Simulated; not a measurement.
A one-dimensional Os body, 11 atoms a period, stretched and compressed along its axis from its relaxed period of 8.992 Å, atoms relaxed at each length.

```
CELL_PARAMETERS angstrom
     14.00000     0.00000     0.00000
      0.00000    14.00000     0.00000
      0.00000     0.00000     8.99160
ATOMIC_POSITIONS crystal
  Os 0.59178 0.50000 0.00000
  Os 0.43657 0.57088 0.09091
  Os 0.48464 0.40716 0.18182
  Os 0.57689 0.55071 0.27273
  Os 0.40800 0.52643 0.36364
  Os 0.53696 0.41469 0.45454
  Os 0.53696 0.58531 0.54546
  Os 0.40800 0.47357 0.63636
  Os 0.57689 0.44929 0.72727
  Os 0.48464 0.59284 0.81818
  Os 0.43657 0.42912 0.90909
```

Method: PBE (plane waves to 420 eV, PAW). Mesh 1×1×8. No spin polarisation, so a magnetic state wasn't tested. It repeats along c; a and b span vacuum. A hypothetical model. Only distortions within the start's symmetry and period were free. Pairing along the axis, which can open a gap, is among the distortions not tried. Values not marked SOC lack spin–orbit coupling. Buckling under compression is shut out by symmetry and the short period. Energies are free energies at a Fermi–Dirac width of 0.05 eV, from the unstrained cell.

| strain (%) | energy (meV a period) | axial force (nN) |
|---|---|---|
| -3.0 | (withheld) | (withheld) |
| -1.5 | (withheld) | (withheld) |
| 0.0 | 0 | -0.01 |
| +1.5 | +44 | +1.07 |
| +3.0 | +180 | +2.17 |
| +6.0 | +719 | +4.13 |

**Question.** Fill in the missing entries.

**Answer.** 
- -1.5, energy (meV a period): +45
- -1.5, axial force (nN): -1.10
- -3.0, energy (meV a period): +181
- -3.0, axial force (nN): -2.14
